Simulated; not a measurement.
## ZnCu2SnS4: response to strain

Base system: ZnCu₂SnS₄ (space group I-4, No. 82; a = 5.374 Å, c = 10.755 Å). Axes: x, y, z lie along a, b, c of the conventional cell.

Strains are applied to the cell and any free atomic positions relax.

The values are results of PBEsol (PAW; 420 eV plane waves; no spin-orbit coupling), not measurements.

Notes on the quantities. band gap: uncertain: the Fermi level lies in a band; the base alone; energy relative to the base: free energy F; pressure: mean of the normal stresses, compression positive.

```tsv
change	shortest interatomic distance	band gap	energy relative to the base	pressure
base	4.292 bohr	0.11 eV	0 meV/atom	-0.01 GPa
uniaxial strain ε_zz = −3.00 %	4.248 bohr	0.15 eV	+5.9 meV/atom	2.59 GPa
uniaxial strain ε_zz = −2.25 %	4.259 bohr	0.14 eV	+3.3 meV/atom	1.90 GPa
uniaxial strain ε_zz = −1.50 %	4.270 bohr	0.13 eV	+1.4 meV/atom	1.24 GPa
uniaxial strain ε_zz = −0.75 %	4.281 bohr	0.12 eV	+0.4 meV/atom	0.61 GPa
```

Stability against distortions was not tested. The final runs are not spin-polarised. The zero or small gap of ZnCu2SnS4 can change with the level of theory.
